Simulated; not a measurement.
A 73-atom cell of F interstitial in rutile SnO2, charge −1, off equilibrium (a step of a relaxation). Calculation: PBE, PAW (plane waves to 420 eV). 2×2×2 shifted k-points, no spin polarisation. The relaxation began from host sites, with small random moves. Other starts of this defect can end lower.

```
73
Lattice="9.655 0.000 0.000 0.000 9.655 0.000 0.000 0.000 9.715" Properties=species:S:1:pos:R:3 pbc="T T T"
Sn     0.119     0.004     0.047
Sn     2.433     2.342     1.573
O      0.949     3.888     1.632
O      1.232     1.806    -0.101
O      3.363     3.355    -0.011
O      4.153     1.126     1.708
Sn    -0.023    -0.003     3.248
Sn     2.410     2.414     4.842
O      0.934     3.899     4.859
O      1.478     1.484     3.243
O      3.334     3.350     3.223
O      3.898     0.937     4.867
Sn     0.005    -0.004     6.493
Sn     2.394     2.420     8.087
O      0.935     3.930     8.061
O      1.477     1.486     6.460
O      3.348     3.340     6.469
O      3.874     0.922     8.084
Sn     0.014     4.809     0.003
Sn     2.408     7.319     1.586
O      0.664     8.505     1.750
O      1.476     6.292    -0.008
O      3.582     7.868    -0.098
O      3.884     5.771     1.627
Sn     0.012     4.828     3.231
Sn     2.418     7.250     4.843
O      0.933     8.724     4.870
O      1.507     6.305     3.226
O      3.363     8.193     3.237
O      3.894     5.760     4.859
Sn    -0.007     4.836     6.471
Sn     2.432     7.205     8.091
O      0.962     8.725     8.083
O      1.482     6.310     6.462
O      3.352     8.159     6.458
O      3.901     5.717     8.062
Sn     4.762    -0.024     0.025
Sn     7.233     2.398     1.612
O      5.771     3.903     1.621
O      6.293     1.471    -0.017
O      8.163     3.356     0.000
O      8.724     0.947     1.625
Sn     4.834     0.016     3.240
Sn     7.242     2.417     4.859
O      5.762     3.894     4.851
O      6.337     1.478     3.261
O      8.177     3.352     3.240
O      8.723     0.938     4.870
Sn     4.820     0.001     6.486
Sn     7.251     2.397     8.100
O      5.776     3.889     8.093
O      6.309     1.478     6.473
O      8.174     3.350     6.476
O      8.724     0.908     8.111
Sn     4.825     4.833     0.000
Sn     7.256     7.255     1.614
O      5.777     8.722     1.614
O      6.322     6.302     0.000
O      8.200     8.191    -0.009
O      8.718     5.751     1.618
Sn     4.816     4.831     3.228
Sn     7.232     7.238     4.858
O      5.757     8.723     4.862
O      6.307     6.300     3.235
O      8.139     8.179     3.265
O      8.718     5.761     4.854
Sn     4.837     4.814     6.470
Sn     7.247     7.252     8.104
O      5.772     8.740     8.101
O      6.312     6.304     6.480
O      8.174     8.172     6.474
O      8.716     5.762     8.097
F      2.384    -0.005     0.732
```

Which atoms (counted from 1) feel the largest forces, and how much energy is released by the end of this relaxation?


```
atom     Fx     Fy     Fz  size (eV/Å)
----  -----  -----  -----  -----------
Sn43   0.59  -0.22   0.60         0.87
Sn14   0.30   0.46  -0.59         0.81
O21   -0.07  -0.59  -0.52         0.79
Sn7   -0.31   0.24   0.67         0.77
O6     0.05   0.56  -0.46         0.72
```
Relaxation lowers the energy by 0.27 eV.
